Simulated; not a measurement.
Base system: GaAs in the zinc blende structure (space group F-43m, No. 216).

```xyz
2
Lattice="0.0000 2.8730 2.8730 2.8730 0.0000 2.8730 2.8730 2.8730 0.0000" Properties=species:S:1:pos:R:3 pbc="T T T"
As     4.3096     4.3096     4.3096
Ga     0.0000     0.0000     0.0000
```

The other end (x = 1) is AlAs in the zinc blende structure (space group F-43m, No. 216): 23.49 Å³/atom, gap 1.50 eV.

All numbers come from PBE, without spin-orbit coupling, earlier PAW set.

Base values:

```
Quantity                        Result
-----------------------------  -------
Shortest interatomic distance  2.488 Å
Band gap                       0.16 eV
```

One thing is altered: a fraction x = 0.333 of the Ga sites is given to Al, ordered in a cell of 6 atoms (starting symmetry Imm2) and fully relaxed.

Starting cell:

```
AlGa2As3
1.0
    0.00000    -2.87005    -2.87005
   -5.74011     0.00000     0.00000
    2.87005     5.74011    -2.87005
As Al Ga
3 1 2
Direct
  0.50000   0.25000   0.00000
  0.83333   0.58333   0.66667
  0.16667   0.91667   0.33333
  0.00000   0.00000   0.00000
  0.33333   0.33333   0.66667
  0.66667   0.66667   0.33333
```

Predict the new shortest interatomic distance.

The shortest interatomic distance shrinks by 0.009 Å, from 2.488 Å to 2.479 Å.

Estimate the effect on the deviation of the volume from the linear.

The deviation of the volume from the linear (Vegard-type) interpolation is 0.0 %.

What happens to the electron mass?

The electron mass amounts to 0.043 mₑ along a, 0.044 mₑ along b, 0.045 mₑ along c (at Γ). These are the axes of the conventional orthorhombic cell (a = 4.06 Å, b = 12.18 Å, c = 5.74 Å), not the vectors of the starting cell above.

Predict the new band gap.

The band gap grows by 0.53 eV (0.16 eV → 0.69 eV).

Each cell is one ordered arrangement of few atoms, which overstates ordering effects compared with a random alloy. Effective masses come from finite differences of ±0.01 Å⁻¹. Stability against distortions was not tested. A zero or small gap of GaAs can be the functional's error rather than a property of the material.
